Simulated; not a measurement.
Starting structure for F on the 1x1 (001) surface of C54 TiSi2 (cut with top plane 2 Si + Ti), one in a 1x1 cell, started at the site 'top Ti'.

Host crystal: C54 TiSi2, a metal or without a clear band gap (PBE).

```yaml
crystal:
  lattice:
    - [4.78268, 0.00000, 0.00000]
    - [-2.36693, 4.15591, 0.00000]
    - [0.00000, 0.00000, 25.50000]
  atoms:
    - { symbol: Si, position: [0.82439, 0.63900, 0.37393] }
    - { symbol: Si, position: [0.17561, 0.36100, 0.37393] }
    - { symbol: Ti, position: [0.50000, 0.00000, 0.37488] }
    - { symbol: Si, position: [0.66577, 0.33986, 0.45818] }
    - { symbol: Si, position: [0.33423, 0.66014, 0.45818] }
    - { symbol: Ti, position: [0.00000, 0.00000, 0.45624] }
    - { symbol: Si, position: [0.33423, 0.16014, 0.54182] }
    - { symbol: Si, position: [0.66577, 0.83986, 0.54182] }
    - { symbol: Ti, position: [0.00000, 0.50000, 0.54376] }
    - { symbol: Si, position: [0.17561, 0.86100, 0.62607] }
    - { symbol: Si, position: [0.82439, 0.13900, 0.62607] }
    - { symbol: Ti, position: [0.50000, 0.50000, 0.62512] }
    - { symbol: F, position: [0.50000, 0.50000, 0.71234] }
```

Computed with PBE (plane waves to 420 eV, PAW).

Model: 13-atom slab, 6.4 Å thick at the start under the adsorbate (thin: gaps and levels are the slab's own), 8x8x1 mesh, Fermi-Dirac 0.1 eV, dipole correction, 6 atoms held, the rest relaxed; start symmetry kept, larger cells not searched; no spin, no spin-orbit, no U, no dispersion correction. Held atoms (counted from 1): 1, 2, 3, 4, 5, 6.

### Question
Which atoms move most when this structure relaxes, how far, and what energy is gained?

### Answer
the energy falls by 1.16 eV. At the end it is bonded to Ti. In PBE it is, or lies within 0.03 eV of, the lowest of the starts that converged. Moves over a fifth of the largest (Å, atoms counted from 1):

```csv
atom,Δx,Δy,Δz
Ti12,0.00,0.00,0.24
F13,0.00,0.00,-0.20
Si10,0.01,0.02,-0.05
Si11,-0.01,-0.02,-0.05
```

Path of the relaxation:

```csv
step,E − E_final (eV),largest force component (eV/Å)
1,1.163,4.184
2,0.111,1.983
3,0.093,2.420
4,0.000,0.016
5,0.000,0.016
```
